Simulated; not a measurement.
# 1T (CdI2-type) GeI₂ (model structure)

Computed with PBE-D3(BJ) (PAW).

Cell: relaxed at this level.

For 1T (CdI2-type) GeI₂ (model structure), the interlayer binding energy comes out as 13.7 meV/Å². The layer repeat distance comes out as 6.844 Å.

Note: the relaxation could raise the start's symmetry but not lower it, so the cell can be a saddle point.

Spin–orbit coupling is not included.

Computed values are for the static lattice.

Computing time: about 4 core-minutes (a rough figure).

A model structure was made by putting elements into a prototype or built by hand; it is no filed structure, need not be a known phase, and can be a saddle point held by its symmetry.

The program is a quantum-chemistry and plane-wave code.
